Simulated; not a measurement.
## Response to strain in Cs2AgBiBr6

Base system: Cs2AgBiBr6 (space group Fm-3m, No. 225; a = 11.4791 Å). Axes: x, y, z lie along the cube axes.

Strains are applied to the cell and any free atomic positions relax; under biaxial strain the out-of-plane vector relaxes too.

All numbers come from PBE (PAW, scalar-relativistic without spin-orbit coupling).

```tsv
variant	band gap	out-of-plane strain	hole mass
base	1.33 eV	–	0.21 mₑ along k, 0.82 mₑ across (at X)
biaxial strain +0.75 %, plane normal [001], relaxed out of plane	1.28 eV	-0.73 %	0.21 mₑ along k, 0.73 mₑ across (at X)
biaxial strain +1.50 %, plane normal [001], relaxed out of plane	1.24 eV	-1.37 %	[?]
biaxial strain +2.25 %, plane normal [001], relaxed out of plane	1.22 eV	-1.95 %	[?]
biaxial strain +3.00 %, plane normal [001], relaxed out of plane	1.22 eV	[?]	[?]
```

### Question
Some entries are withheld; estimate them.

### Answer

- biaxial strain +1.50 %, plane normal [001], relaxed out of plane, hole mass: 0.21 mₑ along k, 0.67 mₑ across (at X)
- biaxial strain +2.25 %, plane normal [001], relaxed out of plane, hole mass: 0.21 mₑ along k, 0.63 mₑ across (at X)
- biaxial strain +3.00 %, plane normal [001], relaxed out of plane, out-of-plane strain: -2.48 %
- biaxial strain +3.00 %, plane normal [001], relaxed out of plane, hole mass: 0.22 mₑ along k, 0.59 mₑ across (at X)

With Bi present, leaving out spin-orbit coupling can change the band edges. Masses are band curvatures over ±0.01 Å⁻¹ around the edge. Along k means along the line from Γ to the band edge. Stability against distortions was not tested.
